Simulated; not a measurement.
Consider a (110) superlattice of 3 layers of InSb and 15 of CdTe (both in the zinc blende type), in-plane lattice that of InSb; the cell holds In3Sb3Cd15Te15; the substrate's cell, relaxed on its own mesh, departs from cubic by 0.3 %.

Levels used, each named beside its values: PBE (plane waves to 420 eV, PAW); HSE06 (plane waves to 420 eV, PAW). Geometries and values that name no level are of the first. No spin–orbit coupling; with elements this heavy it can move edges by tenths of an eV. Its k-point mesh 7×5×1, Fermi–Dirac width 0.01 eV. HSE06 ran on meshes of its own (4×3×1); its edges and gaps are taken over the mesh and over extra points off it, mostly where PBE has its edges.

Q: Predict its period and gap.

A: 
- period: 42.10 Å
- in-plane lattice vector: 4.696 Å
- strain of bulk CdTe held on this lattice, in plane and along the normal: +0.37 and +0.11 %, then -0.18 %
- PBE gap of the superlattice over the mesh and listed points off it: under 0.05 eV, a closing that PBE's small gaps can cause
- HSE06 gap of the superlattice over the mesh and listed points off it: 0.69 eV
